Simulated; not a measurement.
Base system: Li in the bcc (W type) structure (space group Im-3m, No. 229; relaxed with 0.1 eV smearing).

```xyz
1
Lattice="-1.7174 1.7174 1.7174 1.7174 -1.7174 1.7174 1.7174 1.7174 -1.7174" Properties=species:S:1:pos:R:3 pbc="T T T"
Li     0.0000     0.0000     0.0000
```

Cartesian axes are those of the cell as printed.

Computed with PBE, spin-orbit coupling left out, earlier PAW set.

Base values:

- Pressure: 0.0 GPa
- Shortest interatomic distance: 297.5 pm

The change: tensile biaxial strain of 0.76 % in the plane normal to [001], as in epitaxy on a mismatched substrate; the out-of-plane cell vector and the atoms relax.

Q: How does this affect the out-of-plane strain?

A: The out-of-plane strain comes out as -1.30 %.

Q: Estimate the effect on the pressure.

A: The pressure (mean of the normal stresses, compression positive) remains 0.0 GPa.

Q: What happens to the shortest interatomic distance?

A: The shortest interatomic distance rises by 0.2 pm (297.5 pm → 297.7 pm).

Whether these cells are dynamically stable was not tested.
